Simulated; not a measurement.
A structure of TaN(111), Ta-ended-slab on MoTe2 (a run towards one local minimum of the spacing) (MoTe2 trigonal-prismatic (1H); the planes next to the gap being Te below and Ta above; layers strained to one cell) off equilibrium:

```xyz
37
Lattice="6.0684 0.0000 0.0000 -3.0342 5.2554 0.0000 0.0000 0.0000 31.8200" Properties=species:S:1:pos:R:3 pbc="T T T"
Te    -1.0114     5.2554     9.0000
Te     2.0228     3.5036     9.0000
Te    -1.0114     1.7518     9.0000
Mo     1.0114     1.7518    10.8100
Mo     1.0114     5.2554    10.8100
Mo    -2.0228     3.5036    10.8100
Te    -1.0114     5.2554    12.6200
Te     2.0228     3.5036    12.6200
Te    -1.0114     1.7518    12.6200
Ta     0.0000     0.0000    15.1990
Ta    -1.5171     2.6277    15.1990
Ta     3.0342     0.0000    15.1990
Ta     1.5171     2.6277    15.1990
N      4.5513     0.8759    16.4692
N      3.0342     3.5036    16.4692
N      1.5171     0.8759    16.4692
N      0.0000     3.5036    16.4692
Ta     0.0000     1.7518    17.7393
Ta    -1.5171     4.3795    17.7393
Ta     3.0342     1.7518    17.7393
Ta     1.5171     4.3795    17.7393
N      0.0000     0.0000    19.0095
N     -1.5171     2.6277    19.0095
N      3.0342     0.0000    19.0095
N      1.5171     2.6277    19.0095
Ta     4.5513     0.8759    20.2797
Ta     3.0342     3.5036    20.2797
Ta     1.5171     0.8759    20.2797
Ta     0.0000     3.5036    20.2797
N      0.0000     1.7518    21.5498
N     -1.5171     4.3795    21.5498
N      3.0342     1.7518    21.5498
N      1.5171     4.3795    21.5498
Ta     0.0000     0.0000    22.8200
Ta    -1.5171     2.6277    22.8200
Ta     3.0342     0.0000    22.8200
Ta     1.5171     2.6277    22.8200
```

Level of theory: PBE+D3(BJ) (plane waves to 420 eV, PAW). No spin–orbit coupling; the runs are not spin-polarised. Its k-point mesh 6×6×1, Fermi–Dirac width 0.05 eV. A dipole correction is on.

**Question.** What forces act on the atoms (eV/Å, in the order given)?

**Answer.** 
| atom | Fx | Fy | Fz |
|---|---|---|---|
| Te1 | 0.016 | 0.011 | -0.100 |
| Te2 | 0.002 | -0.019 | -0.100 |
| Te3 | -0.018 | 0.008 | -0.100 |
| Mo4 | -0.037 | -0.044 | -0.392 |
| Mo5 | 0.057 | -0.010 | -0.392 |
| Mo6 | -0.020 | 0.054 | -0.392 |
| Te7 | -0.128 | -0.031 | 0.260 |
| Te8 | 0.037 | 0.126 | 0.260 |
| Te9 | 0.091 | -0.095 | 0.260 |
| Ta10 | 0.000 | 0.000 | -0.306 |
| Ta11 | 0.402 | -0.534 | -0.384 |
| Ta12 | -0.664 | -0.081 | -0.384 |
| Ta13 | 0.262 | 0.616 | -0.384 |
| N14 | -0.023 | -0.056 | -0.389 |
| N15 | 0.060 | 0.008 | -0.389 |
| N16 | -0.037 | 0.048 | -0.389 |
| N17 | 0.000 | 0.000 | -0.256 |
| Ta18 | -0.125 | -0.044 | 0.363 |
| Ta19 | 0.024 | 0.130 | 0.363 |
| Ta20 | 0.000 | 0.000 | 0.383 |
| Ta21 | 0.101 | -0.086 | 0.363 |
| N22 | 0.000 | 0.000 | 0.020 |
| N23 | 0.012 | 0.015 | 0.031 |
| N24 | 0.007 | -0.018 | 0.031 |
| N25 | -0.019 | 0.003 | 0.031 |
| Ta26 | -0.034 | -0.051 | -0.211 |
| Ta27 | 0.061 | -0.004 | -0.211 |
| Ta28 | -0.027 | 0.055 | -0.211 |
| Ta29 | 0.000 | 0.000 | -0.161 |
| N30 | -0.047 | -0.002 | 0.556 |
| N31 | 0.022 | 0.041 | 0.556 |
| N32 | 0.000 | 0.000 | 0.557 |
| N33 | 0.025 | -0.040 | 0.556 |
| Ta34 | 0.000 | 0.000 | 0.122 |
| Ta35 | 0.025 | -0.003 | 0.145 |
| Ta36 | -0.015 | -0.020 | 0.145 |
| Ta37 | -0.010 | 0.023 | 0.145 |
